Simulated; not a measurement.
# Ca, response to strain

The parent structure is Ca in the fcc (Cu type) structure (space group Fm-3m, No. 225; relaxed with 0.1 eV smearing).

```
Ca
1.0
    0.00000     2.78423     2.78423
    2.78423     0.00000     2.78423
    2.78423     2.78423     0.00000
Ca
1
Direct
  0.00000   0.00000   0.00000
```

Cartesian axes are those of the cell as printed.

Strains are applied to the cell and any free atomic positions relax; under biaxial strain the out-of-plane vector relaxes too.

Method: plane-wave PAW DFT at the r2SCAN level (unnamed code 500 eV), no SOC.

Notes on the quantities. energy relative to the base: free energy F; pressure: mean of the normal stresses, compression positive.

```csv
variant,energy relative to the base,volume per atom,pressure
base,0 meV/atom,43.17 Å³,0.0 GPa
"biaxial strain −3.55 %, plane normal [001], relaxed out of plane",+7.2 meV/atom,?,0.5 GPa
"biaxial strain −1.10 %, plane normal [001], relaxed out of plane",+0.6 meV/atom,42.82 Å³,0.1 GPa
"biaxial strain −0.42 %, plane normal [001], relaxed out of plane",+0.1 meV/atom,43.04 Å³,0.0 GPa
"biaxial strain −2.06 %, plane normal [110], relaxed out of plane",+4.7 meV/atom,?,0.6 GPa
"biaxial strain −1.68 %, plane normal [110], relaxed out of plane",+3.1 meV/atom,42.08 Å³,0.5 GPa
isotropic strain +2.80 %,+16 meV/atom,46.89 Å³,?
uniaxial strain ε_xx = +4.10 %,?,44.94 Å³,-0.7 GPa
uniaxial strain ε_zz = −3.55 %,+3.8 meV/atom,41.63 Å³,0.7 GPa
uniaxial strain ε_zz = −1.75 %,+0.9 meV/atom,42.41 Å³,0.3 GPa
```

Question: What belongs in the blanks?

Answer: 
- biaxial strain −3.55 %, plane normal [001], relaxed out of plane, volume per atom: 41.89 Å³
- biaxial strain −2.06 %, plane normal [110], relaxed out of plane, volume per atom: 41.86 Å³
- isotropic strain +2.80 %, pressure: -1.3 GPa
- uniaxial strain ε_xx = +4.10 %, energy relative to the base: +5.1 meV/atom

Stability against distortions was not tested.
